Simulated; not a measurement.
Output of an unnamed-code run (abridged):

```
WARN the atoms were moved onto the symmetric positions of the space group found under crystal.symmetry.tolerance 1.0e-5 (fractional …
WARN basis.ecutwfc = 420 eV, the default
WARN dft: RAYON_NUM_THREADS=1 ignored (pool sized by the plan → 1); use --threads N
Pseudopotentials: kind: paw
Pseudopotential: Ca, paw, valence charge 10
Pseudopotential: Ga, paw, valence charge 13
Pseudopotential: Si, paw, valence charge 4
Pseudopotential: H, paw, valence charge 1
Crystal: 4 atoms, lattice volume = 69.036 Å³
Basis set: ecut = 420 eV, 1347 PW (Γ), exchange–correlation on 60×60×64 points (8 copies of the dense FFT grid, shifted against one another)
Bands: 18, of which v1, the nominal top of the filled ones, is band 14 counted from 1 (13 counted from 0)
Symmetry: 6 space group operations
Space group: P3m1 (ITA 156), of the structure as read, at distance tolerance 4.1e-5 Å
k-points: 27 of 180 (time reversal used)
PAW frozen core: Ca, regenerated for the run's functional, and the local potential with it
PAW frozen core: Ga, regenerated for the run's functional, and the local potential with it
PAW frozen core: Si, regenerated for the run's functional, and the local potential with it
Initial density: superposition of atomic densities (chi_scale 0.1, normalization cell, long waves kept (reshape's long-wave potential 0.00 eV rms))
Initial wavefunctions: pseudopotential atomic-orbital guess
Eigensolver: davidson
Functional: x = pbesol(κ = 0.804, μ = 0.12345679012345678), c = pbesol(β = 0.046)
SCF iter   1: F=—  HF=-6176.452638 eV  |F-HF|=—  |Δ(HF+E_count)|=         —  Δρ=4.89e-2  dr2=2.15e0  ethr=3.10e-3  ⟨swp⟩=7.6  Hψ=2923  notcnv=0
all-band conjugate gradients solve this SCF's bands
preconditioner: auto → Resta (q_TF=auto, 2.347 Å⁻¹)
SCF iter   2: F=—  HF=-6175.817286 eV  |F-HF|=—  |Δ(HF+E_count)|=   6.35e-1  Δρ=2.33e-2  dr2=3.33e-1  ethr=3.10e-3  ⟨swp⟩=2.7  Hψ=1114  notcnv=0
SCF iter   3: F=—  HF=-6175.736704 eV  |F-HF|=—  |Δ(HF+E_count)|=   8.06e-2  Δρ=1.06e-2  dr2=8.46e-2  ethr=1.19e-3  ⟨swp⟩=2.3  Hψ=902  notcnv=0
SCF iter   4: F=—  HF=-6175.728178 eV  |F-HF|=—  |Δ(HF+E_count)|=   8.53e-3  Δρ=3.71e-3  dr2=5.91e-3  ethr=3.02e-4  ⟨swp⟩=2.8  Hψ=925  notcnv=0
SCF iter   5: F=—  HF=-6175.729491 eV  |F-HF|=—  |Δ(HF+E_count)|=   1.31e-3  Δρ=7.46e-4  dr2=3.46e-4  ethr=2.11e-5  ⟨swp⟩=2.8  Hψ=987  notcnv=0
SCF iter   6: F=—  HF=-6175.729424 eV  |F-HF|=—  |Δ(HF+E_count)|=   6.73e-5  Δρ=1.42e-4  dr2=1.29e-5  ethr=1.23e-6  ⟨swp⟩=2.1  Hψ=743  notcnv=0
SCF iter   7: F=—  HF=-6175.729419 eV  |F-HF|=—  |Δ(HF+E_count)|=   4.82e-6  Δρ=4.84e-5  dr2=1.52e-6  ethr=4.61e-8  ⟨swp⟩=2.0  Hψ=754  notcnv=0
SCF iter   8: F=-6175.729419 eV  HF=-6175.729419 eV  |F-HF|=5.83e-9  |Δ(HF+E_count)|=   1.67e-7  Δρ=5.81e-6  dr2=2.12e-8  ethr=3.57e-10  ⟨swp⟩=3.2  Hψ=2308  notcnv=0
SCF 1 converged in 8 iterations: F = -6175.729419 eV  dr2 = 2.12e-8
SCF converged after 8 iterations
Free energy (F): -6175.729419 eV
Harris-Foulkes:  -6175.729419 eV  (|F-HF|=5.83e-9)
Internal energy: -6175.729419 eV  (E = F + TS)
E sigma→0 (E₀):  -6175.729419 eV
Entropy (-TS):   -0.000001 eV (-0.000 meV/atom)
Fermi energy:    7.924594 eV
--- Per-component energies (eV) ---
  E_band       = -190.041249
  E_kinetic    = 419.366078
  E_local      = -2378.888551  (includes V_loc(G=0)·N_el)
  E_nonlocal   = 21.609854
  E_hartree    = 1251.109157
  E_xc         = -254.621234
  E_vxc        = -273.976685  (∫ρ·V_xc dr)
  E_paw        = -3293.037511  (= ΣΔE_a)
  E_vpaw       = -480.366180  (= ΣTr[D̂ρ^β])
  E_aug_tail   = -0.001059  (compensation charges beyond the density's cutoff)
  E_ewald      = -1942.279486
  E_core_change = 1.013334  (= ΣΔE_core)
  E_smearing   = -0.000001  (= −TS)
  E_closure    = 0.000000  (closes the sum)
  Σ components = -6175.729419   (vs F -6175.729419, Δ=0.00e0)
--- Forces (eV/Å), atoms counted from 1 ---
  atom   1  Ca     0.00000000    -0.00000000    -0.02576831
  atom   2  Ga    -0.00000000     0.00000000    -0.02269640
  atom   3  Si     0.00000000     0.00000000     0.03344420
  atom   4  H      0.00000000     0.00000000     0.01501636
  max |Σ_I F_I| component: 4.15e-6 eV/Å
--- Stress (GPa, compression-positive) ---
       -2.284920       0.000000       0.000000
        0.000000      -2.284920      -0.000000
        0.000000      -0.000000      -2.376457
  P = ⅓ Tr σ = -2.3154 GPa (-23.154 kbar)
  The stress holds the Pulay correction. Without it, at fixed plane waves, as pw.x and ABINIT print it: P = -2.3454 GPa
--- Band table (eV; the first three rows and the last of 27) ---
  k-point 0: bands = ["-33.2172", "-14.3786", "-14.2630", "-14.2630", "-7.1878", "-7.1273", "-7.1273", "-7.0752", "-7.0752", "-2.7590", "3.2129", "5.6379", "7.0965", "7.0965", "8.9509", "10.7824", "10.7824", "11.3657"]
  k-point 1: bands = ["-33.2171", "-14.3850", "-14.2626", "-14.2626", "-7.1844", "-7.1276", "-7.1276", "-7.0754", "-7.0754", "-2.5861", "2.3055", "6.5665", "7.2503", "7.2503", "9.1898", "10.0051", "10.0051", "11.0553"]
  k-point 2: bands = ["-33.2168", "-14.3953", "-14.2621", "-14.2621", "-7.1789", "-7.1281", "-7.1281", "-7.0757", "-7.0757", "-2.2370", "1.2474", "7.5781", "7.5781", "7.7346", "9.3986", "9.3986", "9.4129", "10.3615"]
  k-point 26: bands = ["-33.2101", "-14.3744", "-14.3315", "-14.3187", "-7.1493", "-7.1416", "-7.1150", "-7.0773", "-7.0726", "0.4609", "0.5166", "3.2809", "4.0798", "6.0345", "9.6044", "11.2199", "11.4077", "11.7029"]
```

The structure:

```
CELL_PARAMETERS angstrom
      4.09110     0.00000     0.00000
     -2.04555     3.54300     0.00000
      0.00000     0.00000     4.76280
ATOMIC_POSITIONS crystal
  Ca 0.00000 0.00000 0.00000
  Ga 0.66667 0.33333 0.55680
  Si 0.33333 0.66667 0.43370
  H  0.66667 0.33333 0.92500
```

Q: Write an input that gives this output.

A: Other spellings and defaults could give the same log, and not every line can be read from it. The input that was run (DFT, PBEsol, plane waves, PAW files made with PBE):

Unnamed-code input:
```yaml
# CaGaSiH
crystal:
  lattice:
    - [4.09110000, 0.00000000, 0.00000000]
    - [-2.04555000, 3.54299700, 0.00000000]
    - [0.00000000, 0.00000000, 4.76280000]
  atoms:
    - { symbol: Ca, position: [0.00000000, 0.00000000, 0.00000000] }
    - { symbol: Ga, position: [0.66666700, 0.33333300, 0.55680000] }
    - { symbol: Si, position: [0.33333300, 0.66666700, 0.43370000] }
    - { symbol: H, position: [0.66666700, 0.33333300, 0.92500000] }
kpoints:
  mp_grid: { grid: [6, 6, 5] }
hamiltonian:
  xc: pbesol
  pseudopotentials: { paw: { folder: ./paw }, kind: paw }
scf:
  occupations: { method: fermi_dirac, width: 0.02 eV }
output:
  forces: true
  eigenvalues: true
  stress: true
```

The starting cell comes from a database of computed structures (which also holds hypothetical and non-ambient phases and stackings), without a prior relaxation at this level. The unnamed code's pressure includes its estimate of the finite-basis (Pulay) stress. The band gap that this k-mesh gives is not converged: another mesh or the band path of this cell gives a smaller one.

The unnamed code is an electronic-structure program.
